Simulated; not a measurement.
## How well does each level of theory give the magnetic moment of L1₀ (CuAu-type) FePt?

Reference value: 2.8 μB (measured, temperature not stated, Fe site; as tabulated in Paudyal et al. (2004), arXiv:cond-mat/0312215).

**Question.** Put these levels in order of the magnetic moment that they give for L1₀ (CuAu-type) FePt, smallest first: LDA, PBE, PBE-D3(BJ), PBE0, r²SCAN.

**Answer.** LDA (2.75 μB), PBE-D3(BJ) (2.93 μB), PBE (2.98 μB), r²SCAN (3.29 μB), PBE0 (3.52 μB)

Unless a cell is named, each level is at its own relaxed cell (LDA 13.03, PBE 14.02, PBE-D3(BJ) 13.61, r²SCAN 13.91, PBE0 14.16 Å³/atom).

Differences against the reference: LDA -0.05 μB, PBE +0.18 μB, PBE-D3(BJ) +0.13 μB, r²SCAN +0.49 μB, PBE0 +0.72 μB.

Computed moments are spin moments: for ferromagnetic elements the cell's total per atom, else within a sphere about the site; measured ones can hold an orbital part. Other magnetic orders were not compared. Spin-polarised runs: LDA (parallel moments), PBE (parallel moments), PBE-D3(BJ) (parallel moments), PBE0 (parallel moments), r²SCAN (parallel moments). Density-functional levels without +SOC have no spin–orbit coupling. Each level is taken at its own relaxed cell. Cutoffs and k meshes differ between the levels. The program's density-functional and Hartree–Fock values are scalar-relativistic unless marked +SOC, with PAW data made under PBE.

Differences are worked out from the printed values.
